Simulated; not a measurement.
Base system: HfO2 in the fluorite structure (space group Fm-3m, No. 225; a = 5.0438 Å).

Levels (PAW): PBEsol (420 eV, spin-orbit coupling left out); HSE06 (420 eV, no spin-orbit coupling).

Its gap is 3.69 eV with PBEsol and 5.43 eV with HSE06.

It is then changed as follows: full substitution Hf → Zr, then cell and atoms are relaxed.

With PBEsol the gap becomes 3.33 eV.

**Question.** If the HSE06 correction stayed the same, what would the HSE06 gap be, and what does the HSE06 run give?

**Answer.** A rigid correction of +1.74 eV gives 5.07 eV. The HSE06 run gives 5.03 eV, so the correction itself changes by -0.04 eV.

Single points use the geometry relaxed with PBEsol. The hybrid gap comes from the SCF mesh plus the semilocal run's edge points and a few special points and is an upper bound. With Hf present, leaving out spin-orbit coupling can change the band edges. No phonon test of stability was made. This is not the structure that ZrO2 has at room temperature and ambient pressure. This is not the structure that HfO2 has at room temperature and ambient pressure.
